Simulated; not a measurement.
Band offset of ZnSe/ZnTe (001) on InP by the potential line-up, from a (001) superlattice of 10 double layers of ZnSe and 6 of ZnTe (both in the zinc blende type), in-plane lattice that of InP; the cell holds Zn16Se10Te6. Offsets are the edge of ZnTe less that of ZnSe.

Calculation: PBE (plane waves to 420 eV, PAW). No spin–orbit coupling; with elements this heavy it can move edges by tenths of an eV. Its k-point mesh 6×6×1, Fermi–Dirac width 0.01 eV. The bulk edges are those of ZnSe and ZnTe strained to the same in-plane lattice and relaxed along [001], not of the unstrained crystals.

```
quantity (eV)                                       ZnSe   ZnTe
-------------------------------------------------  -----  -----
valence edge over the bulk's mean potential (PBE)  1.286  0.983
conduction edge over the same (PBE)                2.127  2.094
```

In the superlattice the mean electrostatic potential energy in ZnTe lies +0.829 eV against that in ZnSe (PBE).

**Question.** Work out the offsets and the type of alignment.

**Answer.** Valence: 0.983 − (1.286) + (+0.829) = +0.526 eV. Conduction: 2.094 − (2.127) + (+0.829) = +0.796 eV. The junction is type II (staggered).
